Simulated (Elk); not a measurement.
```xyz
2
Lattice="4.5719 0.0000 0.0000 0.0000 4.5719 0.0000 0.0000 0.0000 4.5719" Properties=species:S:1:pos:R:3 pbc="T T T"
Cs    -0.0127     0.0133     0.0109
I      2.2986     2.2727     2.2750
```

Method of the run: PBE, all-electron FP-LAPW, Elk's shipped species files, APW+lo basis with extra local orbitals (Elk).

The set-up and first iterations of an Elk log for CsI (P1, 2 atoms in the cell):

```
│ Elk code version 10.2.4 │

All units are atomic (Hartree, Bohr, etc.)

│ Ground-state run starting from atomic densities │

Lattice vectors :
   8.639650208       0.000000000       0.000000000
   0.000000000       8.639650208       0.000000000
   0.000000000       0.000000000       8.639650208

Unit cell volume      :    644.8942116
Brillouin zone volume :   0.3846370598

Muffin-tin inner radius fraction :   0.1000000000E-01

Nuclei treated as point charges

Species :    1 (Cs)
 parameters loaded from : Cs.in
 name : caesium
 nuclear charge    :   -55.00000000
 electronic charge :    55.00000000
 atomic mass :    242271.8144
 muffin-tin radius :    2.800000000
 number of radial points in muffin-tin :   1399
 atomic positions (lattice), magnetic fields (Cartesian) :
   1 :   0.00000000  0.00000000  0.00000000    0.00000000  0.00000000  0.00000000

Species :    2 (I)
 parameters loaded from : I.in
 name : iodine
   [... lines left out ...]
 using average radius
Maximum |G+k| for APW functions       :    2.777777778
Maximum (1/2)|G+k|²                   :    3.858024691
Maximum |G| for potential and density :    18.00000000
 potential will be trimmed for |G| > 2 gkmax
Constant for pseudocharge density :   13
Radial integration step length :    2

G-vector grid sizes :     50    50    50
Number of G-vectors :    63461

Maximum angular momentum used for
 APW functions                      :   10
 outer part of muffin-tin           :    8
 inner part of muffin-tin           :    4

Total nuclear charge    :   -108.0000000
Total core charge       :    72.00000000
Total valence charge    :    36.00000000
Total excess charge     :    0.000000000
Total electronic charge :    108.0000000

Effective Wigner radius, rₛ :    1.125447838

Number of empty states         :    8
Total number of valence states :   26
Total number of core states    :   72

Conduction state local-orbitals added automatically
Total number of local-orbitals :  227

Exchange-correlation functional :     20     0     0
 Perdew-Burke-Ernzerhof, Phys. Rev. Lett. 77, 3865 (1996)
 gradient requirement :    1
 generalised gradient approximation (GGA)

Smearing type :    0
 Gaussian
Smearing width :   0.1000000000E-03
Effective electronic temperature (K) :    31.57750248

Mixing type :    3
 Broyden mixing, J. Phys. A: Math. Gen. 17, L317 (1984)

Kohn-Sham potential initialised from atomic data
│ Self-consistent loop started │
│ Loop number : 1 │
 total energy                :     -14920.9551876
│ Loop number : 2 │
 total energy                :     -14920.8703306
RMS change in Kohn-Sham potential (target) :   0.8533409641E-01 (  0.1000000000E-05)
Absolute change in total energy (target)   :   0.8485708471E-01 (  0.1000000000E-03)
│ Loop number : 3 │
 total energy                :     -14920.2101460
RMS change in Kohn-Sham potential (target) :   0.7989614218E-01 (  0.1000000000E-05)
Absolute change in total energy (target)   :   0.6813988778     (  0.1000000000E-03)
│ Loop number : 4 │
 total energy                :     -14915.9378515
RMS change in Kohn-Sham potential (target) :   0.4750129801E-01 (  0.1000000000E-05)
Absolute change in total energy (target)   :    4.442644211     (  0.1000000000E-03)
│ Loop number : 5 │
 total energy                :     -14912.0933387
RMS change in Kohn-Sham potential (target) :   0.1786504963E-01 (  0.1000000000E-05)
Absolute change in total energy (target)   :    4.955173825     (  0.1000000000E-03)
│ Loop number : 6 │
 total energy                :     -14910.9303486
RMS change in Kohn-Sham potential (target) :   0.8995495788E-02 (  0.1000000000E-05)
Absolute change in total energy (target)   :    2.401783566     (  0.1000000000E-03)
│ Loop number : 7 │
 total energy                :     -14914.6806900
RMS change in Kohn-Sham potential (target) :   0.5606900509E-01 (  0.1000000000E-05)
   [... lines left out ...]
```

**Question.** Will this run converge, and how will it end?

**Answer.** The run ended unconverged after 100 iterations. It gives no final result for the task that was set. The log goes on:

```
 total energy                :     -14906.3002533
RMS change in Kohn-Sham potential (target) :   0.3270018354E-01 (  0.1000000000E-05)
   [... lines left out ...]
RMS change in Kohn-Sham potential (target) :   0.9981048292E-01 (  0.1000000000E-05)
Absolute change in total energy (target)   :    21.42966572     (  0.1000000000E-03)
│ Loop number : 98 │
 total energy                :     -14915.1953765
RMS change in Kohn-Sham potential (target) :   0.6322016212E-01 (  0.1000000000E-05)
Absolute change in total energy (target)   :    1.714316006     (  0.1000000000E-03)
│ Loop number : 99 │
 total energy                :     -14912.5483920
RMS change in Kohn-Sham potential (target) :   0.3579696231E-01 (  0.1000000000E-05)
Absolute change in total energy (target)   :    2.218405504     (  0.1000000000E-03)
│ Loop number : 100 │
Reached self-consistent loops maximum

Energies :
 Fermi                       :     0.861164660146E-01
 total energy                :     -14912.2906797

Density of states at Fermi energy :   0.8662732869E-05
 (states/Hartree/unit cell)

Estimated indirect band gap :   0.1445197615
 from k-point     79 to k-point      1
Estimated direct band gap   :   0.1461015096
 at k-point      1

Charges :
 core                        :    72.00000000
 valence                     :    36.00000000
 interstitial                :    4.006493148
 muffin-tins (core leakage)
  species :    1 (Cs)
   atom    1                 :    53.02538690     (  0.1217886789E-04)
  species :    2 (I)
   atom    1                 :    50.96811995     (  0.2016761392E-03)
 total in muffin-tins        :    103.9935069
 total calculated charge     :    107.9997713
 total charge                :    108.0000000
 error                       :   0.2287498509E-03

│ Self-consistent loop stopped │

   [... lines left out ...]
   IBS                       :    -0.00055057    0.00058293    0.00049088
   total force               :     0.00018987   -0.00018378   -0.00013611
   total magnitude           :     0.00029725
 species :    2 (I)
  atom :    1
   Hellmann-Feynman          :     0.00274209   -0.00287927   -0.00236803
   IBS                       :    -0.00293196    0.00306305    0.00250415
   total force               :    -0.00018987    0.00018378    0.00013611
   total magnitude           :     0.00029725
```

The starting cell comes from a database of computed structures (which also holds hypothetical and non-ambient phases and stackings), without a prior relaxation at this level. Its atoms were displaced at random from the sites of space group no. 221. For this run, on top of that: lattice scaled by 0.98. Spin-orbit coupling is off. Values depend on the basis (sphere radii, cutoffs, local orbitals), which need not be converged.

The run was DFT, PBE, all-electron FP-LAPW, Elk's shipped species files, APW+lo basis with extra local orbitals. Main settings of its input:

| key | value |
|---|---|
| xctype | 20 |
| rgkmax | 7.5 |
| stype | 0 |
| swidth | 0.0001 Ha |
| ngridk | 5 5 5 |
| tforce | true |
| gmaxvr | 18 1/bohr |
| lmaxapw | 10 |
| lmaxo | 8 |
| nxlo | 2 |
| lorbcnd | true |
| lradstp | 2 |
